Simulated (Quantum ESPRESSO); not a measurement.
A self-consistent single point of a (001) slab of Ta2H (cut from a parent of space group no. 21; 3 atoms in the cell) with Quantum ESPRESSO.

Level of theory: LDA (PZ), GBRV 1.5 ultrasoft (LDA) pseudopotentials (plane waves; Quantum ESPRESSO).

The change in words: vacuum of 3 angstrom (first run: 14 Å). Reference geometry:
```
Ta2H
1.0
    1.72910     2.38333     0.00000
   -1.72910     2.38333     0.00000
    0.00000     0.00000    16.53061
H Ta
1 2
Direct
  0.00000   0.00000   0.50000
  0.50000   0.00000   0.57654
  0.00000   0.50000   0.42346
```

Reference input (self-consistent single point, DFT, LDA (PZ), plane waves, GBRV 1.5 ultrasoft (LDA) pseudopotentials): ecutwfc = 40 Ry; ecutrho = 320 Ry; occupations = smearing; smearing = fd; degauss = 0.0073499 Ry; mixing_mode = local-TF; potentials = {H: h_lda_v1.4.uspp.F.UPF, Ta: ta_lda_v1.uspp.F.UPF}; K_POINTS = automatic 9 9 1 0 0 0; conv_thr = 1e-10 Ry; mixing_beta = 0.3. This run's input differs from it in these lines:

```diff
@@ -12,3 +12,3 @@
    celldm(2) = 1.378365366574
-   celldm(3) = 4.780130088661
+   celldm(3) = 1.599275923343
    nat = 3
@@ -31,4 +31,4 @@
 H     0.0000000000    0.0000000000    0.5000000000
-Ta    0.5000000000    0.0000000000    0.5765430000
-Ta    0.0000000000   -0.5000000000    0.4234570000
+Ta    0.5000000000    0.0000000000    0.7287820000
+Ta    1.0000000000    0.5000000000    0.2712180000
 K_POINTS {automatic}
```

Log, with long lists cut:

```
     Self-consistent Calculation

     iteration #  1     ecut=    40.00 Ry     beta= 0.30

     Threshold (ethr) on eigenvalues was too large:
     Diagonalizing with lowered threshold

     negative rho (up, down):  1.864E-01 0.000E+00

     total energy              =    -284.96254153 Ry
     estimated scf accuracy    <       0.15728716 Ry

     iteration #  2     ecut=    40.00 Ry     beta= 0.30

     negative rho (up, down):  1.902E-01 0.000E+00

     total energy              =    -284.91099189 Ry
     estimated scf accuracy    <       0.09560357 Ry

     iteration #  3     ecut=    40.00 Ry     beta= 0.30

     negative rho (up, down):  1.914E-01 0.000E+00

     total energy              =    -284.93016290 Ry
     estimated scf accuracy    <       0.00124186 Ry

   [... 8 blocks of this kind left out ...]

     iteration # 12     ecut=    40.00 Ry     beta= 0.30

     negative rho (up, down):  1.941E-01 0.000E+00

     total energy              =    -284.93036164 Ry
     estimated scf accuracy    <          1.6E-10 Ry

     iteration # 13     ecut=    40.00 Ry     beta= 0.30

     negative rho (up, down):  1.941E-01 0.000E+00
     End of self-consistent calculation

     the Fermi energy is    14.5131 ev

!    total energy              =    -284.93036164 Ry
     estimated scf accuracy    <          1.1E-12 Ry
     smearing contrib. (-TS)   =      -0.00503420 Ry
     internal energy E=F+TS    =    -284.92532744 Ry

     convergence has been achieved in  13 iterations

     negative rho (up, down):  1.941E-01 0.000E+00

     Forces acting on atoms (cartesian axes, Ry/au):

     atom    1 type  1   force =     0.00000000    0.00000000    0.00000000
     atom    2 type  2   force =     0.00000000    0.00000000    0.05278918
     atom    3 type  2   force =     0.00000000    0.00000000   -0.05278918

     Total force =     0.074655     Total SCF correction =     0.000001

     negative rho (up, down):  1.941E-01 0.000E+00
          total   stress  (Ry/bohr**3)                   (kbar)     P=     -257.21
  -0.00116361   0.00000000   0.00000000         -171.17        0.00        0.00
   0.00000000  -0.00157819   0.00000000            0.00     -232.16        0.00
   0.00000000   0.00000000  -0.00250365            0.00        0.00     -368.30

   JOB DONE.
```

The run converged in 13 iterations. Against the reference run the free energy falls by 780 meV/atom and the forces on the Ta atoms reverse: they pointed into the slab (1.360 eV/Å) and now point out of it, towards the next periodic image (1.357 eV/Å). That the size is nearly equal is chance, not convergence. With 3 Å of vacuum the slab interacts strongly with its images, so this is no longer an isolated slab, and the single k-point along the normal is coarse for so short a cell.

The starting cell comes from a database of computed structures (which also holds hypothetical and non-ambient phases and stackings), without a prior relaxation at this level. The slab is cut from that crystal, and its faces are unrelaxed. Its lattice was rescaled by up to half a per cent. Spin polarisation is off. Forces in this geometry exceed 1 eV/Å.
